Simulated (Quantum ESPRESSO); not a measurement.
**Quick settings and what they miss: BiSb (R3m, 2 atoms in the cell)**

Self-consistent single point.

```yaml
crystal:
  lattice:
    - [2.18466, -1.26132, 3.90082]
    - [0.00000, 2.52263, 3.90082]
    - [-2.18466, -1.26132, 3.90082]
  atoms:
    - { symbol: Sb, position: [0.76803, 0.76803, 0.76803] }
    - { symbol: Bi, position: [0.23196, 0.23196, 0.23196] }
```

Level of theory: PBEsol, SSSP 1.1.2 efficiency (PBE) pseudopotentials (plane waves; Quantum ESPRESSO 7.5).

Base settings: ecutwfc = 40 Ry; ecutrho = 320 Ry; occupations = smearing; smearing = mp; degauss = 0.0147 Ry; input_dft = pbesol; potentials = {Sb: sb_pbe_v1.4.uspp.F.UPF, Bi: Bi_pbe_v1.uspp.F.UPF}; K_POINTS = automatic 9 9 9 0 0 0; conv_thr = 1e-09 Ry.

Tight run (finer mesh or higher cutoff; not a proven limit): ecutwfc: 40 Ry → 56 Ry; ecutrho: 320 Ry → 448 Ry; conv_thr: 1e-09 Ry → 7.3e-11 Ry; K_POINTS: automatic 9 9 9 0 0 0 → automatic 13 13 13 0 0 0. It gave Fermi level (on the code's own zero) 10.03 eV; pressure 1.36 GPa; largest force (vector length) 0.395 eV/Å.

Quick runs, as changes from the base:
- A: the base itself
- B: ecutwfc: 40 Ry → 24 Ry; ecutrho: 320 Ry → 192 Ry; conv_thr: 1e-09 Ry → 7.3e-06 Ry; K_POINTS: automatic 9 9 9 0 0 0 → automatic 1 1 1 0 0 0
- C: degauss: 0.0147 Ry → 0.0099958 Ry; K_POINTS: automatic 9 9 9 0 0 0 → automatic 4 4 4 0 0 0
- D: ecutwfc: 40 Ry → 32 Ry; ecutrho: 320 Ry → 256 Ry; smearing: mp → gauss; K_POINTS: automatic 9 9 9 0 0 0 → automatic 6 6 6 0 0 0
- E: ecutwfc: 40 Ry → 42 Ry; ecutrho: 320 Ry → default; smearing: mp → cold; degauss: 0.0147 Ry → 0.019992 Ry; input_dft: pbesol → default; pseudopotentials: {Sb: sb_pbe_v1.4.uspp.F.UPF, Bi: Bi_pbe_v1.uspp.F.UPF} → {Sb: Sb.upf, Bi: Bi.upf}; K_POINTS: automatic 9 9 9 0 0 0 → automatic 4 4 4 1 1 1 [LDA (PW92), PseudoDojo standard norm-conserving potentials; 42 Ry is far too low for their semicore d states, so the pressure is mostly a cutoff artefact and not an effect of LDA]
- F: ecutwfc: 40 Ry → 24 Ry; ecutrho: 320 Ry → 192 Ry; smearing: mp → fd; degauss: 0.0147 Ry → 0.019992 Ry; K_POINTS: automatic 9 9 9 0 0 0 → automatic 3 3 3 0 0 0

Energies are extrapolated to zero smearing width, which holds to low order in the width alone (under cold and Methfessel-Paxton smearing the free energy itself is taken).

Dashes: energy of E, another energy zero.

† marks runs with another functional, U, potentials or spin treatment: their distance from the tight run is not a convergence error alone.

The count of work is k-points × plane waves × bands × iterations; it is no time. 

The starting cell comes from a database of computed structures (which also holds hypothetical and non-ambient phases and stackings), without a prior relaxation at this level. Its lattice was rescaled by a random factor within 2.5 % of one.

```csv
run,energy less tight (meV/atom),pressure less tight (GPa),largest miss in a force vector (eV/Å),count of work / tight
A,11.9,-0.29,0.010,0.18
B,6416.1,-37.23,2.760,0.00066
C,-21.2,-0.46,0.267,0.028
D,87.8,-4.32,0.095,0.050
E†,–,-188.57,0.349,0.021
F,2401.6,-70.37,0.196,0.0066
```

Among the runs at the tight run's level, the energy misses run in size, sign aside, from 11.9 to 6416.1 meV/atom.

Left out of this page: 1 run of the series outside the window shown, repeating another row's setting, or not comparable.
